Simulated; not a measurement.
Cost and result by functional for the surface energy of the (111) surface of LaB6 in its 1x1 cell (cut with top plane 3 B, bottom plane 3 B), outermost plane spacing 0.48 Å in the ideal cut, in the program (plane waves, PAW). Single points on the PBE structure, on one kind of machine; costs are rough ratios of the slab run's core time (references not counted) to the cheapest single point. r2SCAN's cost holds its higher cutoff (500 against 420 eV). Differences are taken against r2SCAN for comparison alone: no measured value is at hand, so the table doesn't rank accuracy.

Slab: 35 atoms, B30La5, 10.6 Å thick at the start; k 8x8x1, smearing 0.1 eV, dipole-corrected; all atoms relaxed; held to the start's symmetry, so lower structures may exist; no spin, no spin-orbit, no U. These notes are the PBE run's.

| functional | relative cost | surface energy (J/m²) | less r2SCAN (J/m²) |
|---|---|---|---|
| RPBE | 1 | 1.38 | -0.24 |
| LDA | 1 | 1.91 | 0.28 |
| PBEsol | 1 | 1.79 | 0.17 |
| r2SCAN | 2 | 1.63 | 0.00 |
| PBE (the relaxed run's value) | – | 1.56 | -0.07 |

The values span 0.53 J/m², while the single points' costs differ by a factor of roughly 2. Differences are of unrounded values.

The program is an electronic-structure code.
